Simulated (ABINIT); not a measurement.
# Input and output of a self-consistent single point for MnO2 (P4_2/mnm, 6 atoms in the cell) (ABINIT)

Method: PBE, norm-conserving pseudopotentials (PseudoDojo nc-sr-05 PBE standard) (plane waves; ABINIT).

This input was run:

```
# MnO2, PseudoDojo nc-sr-05 PBE standard
pp_dirpath "./"
pseudos "Mn.upf, O.upf"
acell 3*1.0 Angstrom
rprim
         4.4444240000    0.0000000000    0.0000000000
         0.0000000000    4.4444240000    0.0000000000
         0.0000000000    0.0000000000    2.8957510000
natom 6
ntypat 2
znucl 25 8
typat 1 1 2 2 2 2
xcart
         0.0000000000    0.0000000000    0.0000000000
         4.1993720709    4.1993720709    2.7360881576
         2.5609450637    2.5609450637    0.0000000000
         5.8377990780    5.8377990780    0.0000000000
         1.6384270072    6.7603171345    2.7360881576
         6.7603171345    1.6384270072    2.7360881576
ecut 48
nsppol 2
spinat
      0 0 4
      0 0 4
      0 0 0
      0 0 0
      0 0 0
      0 0 0
occopt 7
tsmear 0.272 eV
nband 40
kptopt 1
ngkpt 5 5 7
nshiftk 1
shiftk 0 0 0
nstep 50
tolvrs 1.0e-12
prtwf 0
prtden 0
enunit 2
```

Output, abridged:

```
 Symmetries : space group P4_2/m n m (#136); Bravais tP (primitive tetrag.)

 -outvars: echo values of preprocessed input variables --------
            acell      1.8897261329E+00  1.8897261329E+00  1.8897261329E+00 Bohr
             ecut      4.80000000E+01 Hartree
           enunit           2
              ixc     -101130
         kptrlatt        5    0    0      0    5    0      0    0    7
          kptrlen      3.83052344E+01
            natom           6
            nband          40
            ngfft          54      54      36
             nkpt          24
           nspden           2
           nsppol           2
            nstep          50
             nsym          16
           ntypat           2
           occopt           7
            rprim      4.4444240000E+00  0.0000000000E+00  0.0000000000E+00
                       0.0000000000E+00  4.4444240000E+00  0.0000000000E+00
                       0.0000000000E+00  0.0000000000E+00  2.8957510000E+00
          spgroup         136
           spinat      0.0000000000E+00  0.0000000000E+00  4.0000000000E+00
                       0.0000000000E+00  0.0000000000E+00  4.0000000000E+00
                       0.0000000000E+00  0.0000000000E+00  0.0000000000E+00
                       0.0000000000E+00  0.0000000000E+00  0.0000000000E+00
                       0.0000000000E+00  0.0000000000E+00  0.0000000000E+00
                       0.0000000000E+00  0.0000000000E+00  0.0000000000E+00
           tolvrs      1.00000000E-12
           tsmear      9.99581651E-03 Hartree
            typat      1  1  2  2  2  2
             xred     -1.0901671926E-09 -1.0901671926E-09 -1.0886772039E-09
                       4.9999999891E-01  4.9999999891E-01  4.9999999891E-01
                       3.0491999867E-01  3.0491999867E-01 -1.0886772039E-09
                       6.9507999915E-01  6.9507999915E-01 -1.0886772039E-09
                       1.9507999915E-01  8.0491999867E-01  4.9999999891E-01
                       8.0491999867E-01  1.9507999915E-01  4.9999999891E-01
            znucl       25.00000    8.00000

== DATASET  1 ==================================================================

 Real(R)+Recip(G) space primitive vectors, cartesian coordinates (Bohr,Bohr^-1):
 R(1)=  8.3987442  0.0000000  0.0000000  G(1)=  0.1190654  0.0000000  0.0000000
 R(2)=  0.0000000  8.3987442  0.0000000  G(2)=  0.0000000  0.1190654  0.0000000
 R(3)=  0.0000000  0.0000000  5.4721763  G(3)=  0.0000000  0.0000000  0.1827426
 Unit cell volume ucvol=  3.8600132E+02 bohr^3
 Angles (23,13,12)=  9.00000000E+01  9.00000000E+01  9.00000000E+01 degrees

 getcut: wavevector=  0.0000  0.0000  0.0000  ngfft=  54  54  36
         ecut(hartree)=     48.000   => boxcut(ratio)=   2.06155

12 -101130 2 -1 1464                          pspcod,pspxc,lmax,lloc,mmax
     nproj     2     2     2

12 -101130 2 -1 936                           pspcod,pspxc,lmax,lloc,mmax
     nproj     2     2     1

   3.08297875E+03                                ecore*ucvol(ha*bohr**3)

_setup2: Arith. and geom. avg. npw (full set) are    6132.543    6132.530
--- !BeginCycle
solver: {iscf: 7, nstep: 50, nline: 4, wfoptalg: 0, }
tolerances: {tolvrs: 1.00E-12, }
...

     iter   Etot(hartree)     deltaE(h) residm    vres2    magn
 ETOT  1  -282.77718854917    -2.83E+02 2.73E-01 7.22E+03 6.000
 ETOT  2  -265.71369717746     1.71E+01 3.00E-02 1.40E+05 0.535
 ETOT  3  -283.94069146974    -1.82E+01 3.99E-02 8.38E+02 5.945
 ETOT  4  -283.99047602761    -4.98E-02 1.68E-02 3.95E+02 5.978
 ETOT  5  -284.03507622363    -4.46E-02 4.17E-03 1.46E+01 5.982
 ETOT  6  -284.03669012742    -1.61E-03 3.45E-03 9.42E-01 5.991
   [... 5 lines left out ...]
 ETOT 12  -284.03680339373    -1.18E-09 4.50E-04 2.93E-07 5.994
 ETOT 13  -284.03680339378    -5.58E-11 2.32E-04 1.84E-09 5.994
 ETOT 14  -284.03680339378     2.50E-12 2.07E-04 2.61E-10 5.994
 ETOT 15  -284.03680339379    -6.20E-12 1.01E-04 2.06E-11 5.994
 ETOT 16  -284.03680339379    -1.19E-12 8.77E-05 8.16E-13 5.994
 At SCF step   16       vres2   =  8.16E-13 < tolvrs=  1.00E-12 =>converged.

 Cartesian components of stress tensor (hartree/bohr^3)
  sigma(1 1)=  2.72518721E-05  sigma(3 2)=  0.00000000E+00
  sigma(2 2)=  2.72518721E-05  sigma(3 1)=  0.00000000E+00
  sigma(3 3)=  8.53295748E-05  sigma(2 1)=  0.00000000E+00

 Integrated electronic and magnetization densities in atomic spheres:
 Radius=ratsph(iatom), smearing ratsm=  0.0000. Diff(up-dn)=approximate z local magnetic moment.
 Atom    Radius    up_density   dn_density  Total(up+dn)  Diff(up-dn)
    1   2.00000     7.761568     5.066326     12.827894     2.695242
    2   2.00000     7.761568     5.066326     12.827894     2.695242
    3   2.00000     3.174083     3.077435      6.251517     0.096648
    4   2.00000     3.174083     3.077435      6.251517     0.096648
    5   2.00000     3.174083     3.077435      6.251517     0.096648
    6   2.00000     3.174083     3.077435      6.251517     0.096648
  Sum:             28.219466    22.442391     50.661857     5.777075
 Total magnetization (from the atomic spheres):             5.777075
 Total magnetization (exact up - dn):                       5.994151

 ----iterations are completed or convergence reached----

 reduced coordinates (array xred) for    6 atoms
      -0.000000001090     -0.000000001090     -0.000000001089
       0.499999998910      0.499999998910      0.499999998911
       0.304919998668      0.304919998668     -0.000000001089
       0.695079999151      0.695079999151     -0.000000001089
       0.195079999151      0.804919998668      0.499999998911
       0.804919998668      0.195079999151      0.499999998911
 cartesian forces (eV/Angstrom) at end:
    1     -0.00000000000000    -0.00000000000000    -0.00000000000000
    2     -0.00000000000000    -0.00000000000000    -0.00000000000000
    3      0.08783356181531     0.08783356181531    -0.00000000000000
    4     -0.08783356181531    -0.08783356181531    -0.00000000000000
    5     -0.08783356181531     0.08783356181531    -0.00000000000000
    6      0.08783356181531    -0.08783356181531    -0.00000000000000
   [... lines left out ...]
 Fermi (or HOMO) energy (hartree) =   0.23639   Average Vxc (hartree)=  -0.44121
 Fermi (or HOMO) energy (eV) =   6.43250   Average Vxc (eV)= -12.00600
   [... lines left out ...]
 -72.61432  -72.61156  -41.29762  -41.28919  -41.22331  -41.22331  -41.15635  -41.15635
 -13.22046  -11.44294  -11.09374  -11.09374   -0.96312    0.00434    0.82380    1.40390
   1.40390    2.62545    2.62545    2.99872    4.71122    5.43035    5.43035    6.05019
   6.71539    6.98716    7.15342    7.15342    7.33135    8.21196    9.20792   10.37547
  10.37547   11.34783   14.23383   17.70396   17.70396   20.68801   21.33521   21.94889
 prteigrs : prtvol=0 or 1, do not print more k-points.

--- !EnergyTerms
comment             : Components of total free energy in Hartree
kinetic             :  1.39507972680744E+02
hartree             :  7.82201119469512E+01
xc                  : -5.31584043842274E+01
Ewald energy        : -1.81158265553099E+02
psp_core            :  7.98696427043720E+00
local_psp           : -2.51397943658518E+02
non_local_psp       : -2.40358339959442E+01
internal            : -2.84035398693657E+02
'-kT*entropy'       : -1.40470013082842E-03
total_energy        : -2.84036803393787E+02
total_energy_eV     : -7.72903448751570E+03
band_energy         : -3.02775741676018E+01
...

-Cartesian components of stress tensor (GPa)         [Pressure= -1.3713E+00 GPa]
- sigma(1 1)=  8.01777624E-01  sigma(3 2)=  0.00000000E+00
- sigma(2 2)=  8.01777624E-01  sigma(3 1)=  0.00000000E+00
- sigma(3 3)=  2.51048234E+00  sigma(2 1)=  0.00000000E+00

 Calculation completed.
```

The run converged in 16 iterations.

The starting cell comes from a database of computed structures (which also holds hypothetical and non-ambient phases and stackings), without a prior relaxation at this level. Its lattice was rescaled by a random factor within 2.5 % of one. The run is ferromagnetic, as set by the typed start, whereas real rutile MnO2 is a helical antiferromagnet at low temperature; other orders were not searched systematically. The eigenvalues shown are those of the spin-down channel at the first k-point.

Cost on one core of a shared machine: roughly 8 min.
